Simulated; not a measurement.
Start of a relaxation of zinc blende ZnSe, (001) cell, strained to ZnS -1.0% (held in plane at the lattice of ZnS strained by -1 %):

```xyz
4
Lattice="3.8108 0.0000 0.0000 0.0000 3.8108 0.0000 0.0000 0.0000 5.9738" Properties=species:S:1:pos:R:3 pbc="T T T"
Zn     0.0000     0.0000     0.0000
Se     1.9054     0.0000     1.4935
Zn     1.9054     1.9054     2.9869
Se     0.0000     1.9054     4.4804
```

Level of theory: PBE (plane waves to 420 eV, PAW). Scalar-relativistic, without spin–orbit coupling. Its k-point mesh 8×8×5, Fermi–Dirac width 0.01 eV.

Held fixed: cell quantities a, b, angles; free forces relaxed under 0.01 eV/Å.

**Question.** What does it relax into, and how much energy is released?

**Answer.** The energy falls by 0.016 eV, and the end has space group I-4m2, which the start had and the run cannot lower.

```xyz
4
Lattice="3.8108 0.0000 0.0000 0.0000 3.8108 0.0000 0.0000 0.0000 6.1087" Properties=species:S:1:pos:R:3 pbc="T T T"
Zn     0.0000     0.0000     0.0000
Se     1.9054     0.0000     1.5272
Zn     1.9054     1.9054     3.0543
Se     0.0000     1.9054     4.5815
```
